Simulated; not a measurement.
```xyz
20
Lattice="3.9695 -3.9695 -4.0668 -3.9695 3.9695 -4.0668 3.9695 3.9695 4.0668" Properties=species:S:1:pos:R:3 pbc="T T T"
Nb     1.9847     1.9847    -2.5288
Nb     1.9847     1.9847     1.8819
Nb    -1.9847     1.9847    -2.2370
Nb     1.9847    -1.9847    -2.2370
K     -0.0251    -0.0251    -0.2945
K      0.0251     0.0251    -4.3613
K      3.9946    -0.0251    -0.2945
K     -0.0251     3.9946    -0.2945
S      1.9847     1.9847    -0.3376
O      1.9847     1.9847    -4.3965
O      1.9847    -1.9847    -4.4323
O     -1.9847     1.9847    -4.4323
O      1.9847    -0.0178    -2.4951
O     -1.9847     3.9682    -2.2662
O      1.9847     3.9707     1.8005
O      1.9847     3.9872    -2.4951
O     -0.0178     1.9847    -2.4951
O      3.9682    -1.9847    -2.2662
O      3.9872     1.9847    -2.4951
O      3.9707     1.9847     1.8005
```

Spin-polarised, with starting moments of sign Nb+ Nb0 Nb0 Nb0 K0 K0 K0 K0 S+ O0 O0 O0 O0 O0 O0 O0 O0 O0 O0 O0.

Level of theory: PBEsol (plane waves to 420 eV, PAW, spin-orbit coupling left out). Settings: 4×4×4 k-points, 0.01 eV Fermi–Dirac smearing.

**Question.** Predict the gap of the supercell and pressure.

**Answer.** 
- Gap of the supercell: 1.22 eV
- Pressure: 10.2 GPa

Other magnetic orders, which the real material may have, were not ruled out. In so small a cell the defect repeats every few ångströms: this is an ordered compound, not a dilute defect. The defect started on the symmetric site and kept its symmetry, so it may sit on a saddle. Starting moments died away, wholly or in part, for S on a O site; another magnetic solution may exist. The cell was made from KNbO$_{3}$ (space group P4mm, No. 99) by this change: S on a O site. The defect cell is spin-polarised and ends with 0.0 μB. This is not the structure that KNbO3 has at room temperature and ambient pressure.

The program is an electronic-structure code.
